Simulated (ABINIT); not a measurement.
**Short convergence ladders for Ni (Fm-3m, 1 atom in the cell)**

```
CELL_PARAMETERS angstrom
      0.00000     1.75472     1.75472
      1.75472     0.00000     1.75472
      1.75472     1.75472     0.00000
ATOMIC_POSITIONS crystal
  Ni 0.00000 0.00000 0.00000
```
Moments meant for the start (each program seeds them in its own way; μB, in the order of the atoms Ni): 1.0.

Base method: PBE, norm-conserving pseudopotentials (PseudoDojo nc-sr-05 PBE standard) (plane waves; ABINIT).

Base settings: pseudos = [Ni.upf]; ecut = 49 Ha; ixc = 11; nsppol = 2; occopt = 7; tsmear = 0.00367493 Ha; ngkpt = 7 7 7; nshiftk = 1; shiftk = 0 0 0; potentials = PseudoDojo nc-sr-05 PBE standard.

The count of work is k-points × plane waves × bands × iterations; it is no time. 

**Shifted k-point meshes**

In this ladder: shiftk = 0.5 0.5 0.5.

Only quantities that move along the ladder and can be compared are tabulated.

| ngkpt | free energy less the last step's (meV/atom) | pressure (GPa) | net moment (μB/atom) | count of work / last |
|---|---|---|---|---|
| 3 3 3 | -5.22 | 0.55 | 0.666 | 0.029 |
| 5 5 5 | 0.55 | 2.11 | 0.743 | 0.092 |
| 7 7 7 | 3.82 | 1.83 | 0.666 | 0.24 |
| 9 9 9 | -0.67 | 1.50 | 0.637 | 0.47 |
| 10 10 10 | -0.16 | 1.58 | 0.634 | 0.60 |
| 12 12 12 | 0.00 | 1.73 | 0.656 | 1.0 |

Coarsest ngkpt that holds the net moment within 0.05 μB/atom of the last step, with all finer ones: 7 7 7, at 0.24 of the last step's count of work; the step before is off by 0.087 μB/atom.

**The k-point mesh at a smearing width of 0.3 eV**

In this ladder: tsmear = 0.0110248 Ha.

Only quantities that move along the ladder and can be compared are tabulated.

The net moment ends at 0.63 against 0.75 μB/atom in the base run. The two differ in mesh as well as width, and the base run's mesh is coarse: at the base width, the shifted 12 12 12 mesh above gives 0.656 μB/atom. So the gap is no measure of what the smearing does.

```csv
ngkpt,free energy less the last step's (meV/atom),pressure (GPa),net moment (μB/atom),count of work / last
6 6 6,-22.42,1.39,0.629,0.050
8 8 8,-2.70,2.43,0.694,0.100
14 14 14,0.63,2.18,0.626,0.36
21 21 21,0.00,2.16,0.632,1.0
```

Coarsest ngkpt that holds the net moment within 0.05 μB/atom of the last step, with all finer ones: 14 14 14, at 0.36 of the last step's count of work; the step before is off by 0.062 μB/atom.

Coarsest ngkpt that holds the pressure within 0.1 GPa of the last step, with all finer ones: 14 14 14, at 0.36 of the last step's count of work; the step before is off by 0.27 GPa.

Coarsest ngkpt that holds the free energy within 2 meV/atom of the last step, with all finer ones: 14 14 14, at 0.36 of the last step's count of work; the step before is off by 2.7 meV/atom.

**The width of Methfessel-Paxton smearing**

In this ladder: occopt = 6; ngkpt = 12 12 12.

Narrow widths need finer meshes than wide ones, so the last steps can hold mesh noise.

Only quantities that move along the ladder and can be compared are tabulated; pressure and forces are left out, as mesh noise rules them at narrow widths.

| tsmear | free energy less the last step's (meV/atom) | net moment (μB/atom) |
|---|---|---|
| 0.0367493 Ha | -7.74 | 0.582 |
| 0.0183747 Ha | -4.05 | 0.698 |
| 0.0110248 Ha | -0.84 | 0.680 |
| 0.00367493 Ha | 0.00 | 0.706 |

Widest tsmear that holds the free energy within 2 meV/atom of the last step, with all finer ones: 0.0110248 Ha; the step before is off by 4.1 meV/atom.

Widest tsmear that holds the net moment within 0.05 μB/atom: not settled: the last two steps still differ by 0.026 μB/atom, over half the tolerance, so the ladder does not show it.

On the base run: the starting cell has typed, rounded lattice constants, without a prior relaxation at this level. Its lattice was rescaled by up to half a per cent. With one magnetic atom in the cell only a parallel order is possible. Without a gap this mesh is coarse (it stands for a supercell whose shortest vector is 17 Å).

Left out of this page: 2 runs of the series outside the window shown, repeating another row's setting, or not comparable.
